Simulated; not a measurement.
Start from Ca in the fcc (Cu type) structure (space group Fm-3m, No. 225; a = 5.527 Å; relaxed with 0.1 eV smearing). Axes: x, y, z lie along the cube axes.

Level of theory: plane-wave PAW DFT at the PBE level (unnamed code 420 eV), scalar-relativistic without spin-orbit coupling.

Now apply this change: biaxial strain +0.42 %, plane normal [111], relaxed out of plane (Cartesian); in-plane vectors clamped, the third vector and the atoms free.

### Question
How does this affect the out-of-plane strain?

### Answer
The out-of-plane strain amounts to -0.13 %.

### Question
Estimate the effect on the in-plane stress.

### Answer
The mean in-plane stress (compression positive) amounts to -0.2 GPa.

No phonon test of stability was made.
